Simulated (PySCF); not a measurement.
PySCF 2.14.0, TPSSH/def2-svp, df: In(H)2(Me)(py) ([CH3][InH2].c1ccncc1), 18 atoms. The geometry is a generated start, not checked to be a minimum at this level.

```yaml
task: energy
method: tpssh
basis: def2-svp
two_electron_scheme: density fitting
mol.max_memory: 3000 MB
mf.max_cycle: 100
mf.init_guess: minao (default)
mf.DIIS: CDIIS (default)
mf.diis_space: 8 (default)
mf.conv_tol: 1e-09 (default)
mf.grids.level: 3 (default)
effective_core_potentials: those of the basis set, past Kr
basis_functions: 174
grid_points: 218568
```

```xyz
18

In     0.9893    -1.9060    -0.6284
H      1.6604    -2.2985     0.8939
H      2.1728    -1.2512    -1.6782
C     -0.8311    -2.8661    -1.4159
H     -1.4485    -2.1303    -1.9332
H     -1.4241    -3.3239    -0.6215
H     -0.5727    -3.6469    -2.1356
C     -0.2908     2.6575     1.1305
C      1.0133     2.2928     0.8357
C      1.2461     1.0310     0.3165
N      0.2704     0.1653     0.0859
C     -0.9769     0.5067     0.3695
C     -1.3075     1.7451     0.8944
H     -0.5131     3.6338     1.5356
H      1.8352     2.9706     1.0053
H      2.2412     0.6795     0.0670
H     -1.7284    -0.2471     0.1653
H     -2.3355     1.9876     1.1129
```

One run each on 2 threads, 1 BLAS thread. Values of level_shift (Hartree) tried: 0 (default), 0.1, 0.3, 1.

**Question.** Predict the course of the Fock builds along this series.

**Answer.** Fewest Fock builds, within one of each other: 0 (default) with 16, 0.1 with 15. The count rises to 51 at 1. All converge to one solution.

```tsv
level_shift (Hartree)	Fock builds	end
0 (default)	16	same solution
0.1	15	same solution
0.3	19	same solution
1	51	same solution
```
